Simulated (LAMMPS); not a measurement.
LAMMPS 22 Jul 2025, classical MD, Buckingham with full ionic charges: MgO, 110592 atoms.

```text
units metal
atom_style charge
read_data unit.data
replicate 24 24 24
pair_style buck/coul/long 10.0
pair_coeff 1 1 0.0 1.0 0.0
pair_coeff 1 2 1428.5 0.2945 0.0
pair_coeff 2 2 22764.0 0.149 27.88
kspace_style pppm 0.0001
velocity all create 2400 4928 dist gaussian loop geom
fix 1 all nve
fix 2 all langevin 1200 1200 0.04 9876 zero yes
timestep 0.001
thermo 100
run 300
reset_timestep 0
write_restart start.rst
```

```text
read_restart start.rst
pair_style buck/coul/long 10.0
pair_coeff 1 1 0.0 1.0 0.0
pair_coeff 1 2 1428.5 0.2945 0.0
pair_coeff 2 2 22764.0 0.149 27.88
kspace_style pppm 1e-05
kspace_modify order 7 diff ad
neighbor 2.0 bin
neigh_modify every 1 delay 0 check yes
fix 1 all nve
timestep 0.001
thermo_style custom step temp pe etotal press
thermo_modify format float %.10g
thermo 100
group probe id 1:48
dump probe probe custom 1000000 forces.txt id fx fy fz
dump_modify probe sort id format float %.8g
run 150
```

```bash
# ahead of the timed run: OMP_NUM_THREADS=1 mpirun -np 48 lmp -in in.warm -log none -nocite
OMP_NUM_THREADS=1 mpirun -np 64 lmp -in in.lmp -log log.lammps -nocite
```

Hardware: Arm Neoverse V2, 96 cores on 1 socket, no SMT, 1 L3 cache group.

On 64 ranks this takes 3.1 s. Times are wall-clock medians of two to five runs, from launch to exit, with nothing else on the machine. Processes are pinned to neighbouring cores unless said otherwise. The build: PyPI wheel: MPICH, OPENMP and OPT packages; another build can shift the numbers. Scratch files lie in a memory file system. A preparatory run goes ahead and isn't timed.

**Question.** What should be changed to get the same answer (within 1.0 meV/atom in energy, 10 meV/Å in forces on 48 atoms, 0.20 meV an atom in drift of the total energy) sooner? Keep to 64 cores.

**Answer.** This is not unique; one that fits is going from kspace_accuracy = 1e-05, kmod = order 7 diff ad to kspace_accuracy = 0.0001, kmod = order 5 diff ik (default), one of the fastest of the measured ones that keep the result.

```diff
-kspace_style pppm 1e-05
-kspace_modify order 7 diff ad
+kspace_style pppm 0.0001
```

Time: 3.1 s to 2.2 s (1.4× as fast). The largest move is in set-up, start and exit outside the loop: 1.1 s to 0.30 s. What the program resolved moves too: k-space grid from 108 108 108 to 90 90 90. These two results differ by: energy 0.56 meV/atom, forces on 48 atoms 0.51 meV/Å, drift of the total energy under 0.001 meV an atom. Others tried: kspace_style = pppm/stagger, kspace_accuracy = 0.0001, kmod = order 5 diff ik (default) (2.3 s); kspace_accuracy = 0.0001, kmod = diff ad (3.7 s); kspace_style = msm, kspace_accuracy = 0.0001, kmod = not set (13 s); kspace_style = ewald, kspace_accuracy = 0.0001, kmod = not set (67 s). 1 further setting of this study gave no repeated timing (cut by our limit, run once, or disturbed). 5 planned settings were not run, for want of time.
